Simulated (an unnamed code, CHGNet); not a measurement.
How the lattice parameter a of cubic perovskite BaLiF3 moves with the method

No measured value is used here.

```
level (code)            value (Å)
----------------------  ---------
CHGNet-r²SCAN (CHGNet)      3.992
LDA (unnamed code)                3.888
PBE (unnamed code)                  ___
PBEsol (unnamed code)               ___
PBE-D3(BJ) (unnamed code)         3.997
r²SCAN (unnamed code)             3.981
HSE06 (unnamed code)              3.997
PBE0 (unnamed code)               3.994
```

### Question
Fill in the missing entries.

### Answer

- PBE (unnamed code), value (Å): 4.036
- PBEsol (unnamed code), value (Å): 3.958

CHGNet-r²SCAN, LDA, PBE, PBEsol, PBE-D3(BJ), r²SCAN, HSE06, PBE0: the relaxation could not lower the start's symmetry, so the cell can be a saddle point above a distorted one. Cutoffs and k meshes differ between the levels. The unnamed code's density-functional and Hartree–Fock values are scalar-relativistic unless marked +SOC, with PAW data made under PBE.

Machine-learned potentials (CHGNet-r²SCAN) are trained on DFT data, which may include these solids.
